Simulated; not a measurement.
# Carrier properties of CdTe (P6_3mc)

Input:

```xyz
4
Lattice="4.5827 0.0000 0.0000 -2.2913 3.9687 0.0000 0.0000 0.0000 7.5164" Properties=species:S:1:pos:R:3 pbc="T T T"
Cd     0.0000     2.6458     0.0022
Cd     2.2913     1.3229     3.7604
Te     0.0000     2.6458     2.8164
Te     2.2913     1.3229     6.5746
```

The numbers are results of PBEsol with spin-orbit coupling, rigid bands (plane waves, PAW), not measurements. Geometry: cell and atoms relaxed with PBEsol.

```json
{
 "band_gap": "0.42 eV",
 "electron conductivity mass (300 K, dilute)": "0.061 (x), 0.061 (y), 0.056 (z) mₑ",
 "hole conductivity mass (300 K, dilute)": "0.54 (x), 0.54 (y), 0.89 (z) mₑ",
 "effective density of states N_c (300 K)": "3.0e17 cm⁻³",
 "effective density of states N_v (300 K)": "1.1e19 cm⁻³",
 "density_of_states_mass_electrons": "0.053 mₑ",
 "density_of_states_mass_holes": "0.57 mₑ",
 "Seebeck coefficient, n-type 1e19 cm⁻³, 300 K": "-45 μV/K",
 "Seebeck coefficient, p-type 1e19 cm⁻³, 300 K": "263 μV/K",
 "best p-type power factor at 300 K for τ = 10 fs (best axis; densities from 1e16 to 1e21 cm⁻³ tried, whether or not they can be reached)": "5.1 μW/(cm·K²) at 1e20 cm⁻³"
}
```

Rigid bands; masses and Seebeck coefficients take one relaxation time τ for all states and one kind of carrier; polarons and phonon drag are left out.

CdTe (P6_3mc) is not the form stable at room temperature and pressure; it is a metastable, high-pressure, high- or low-temperature or hypothetical form.
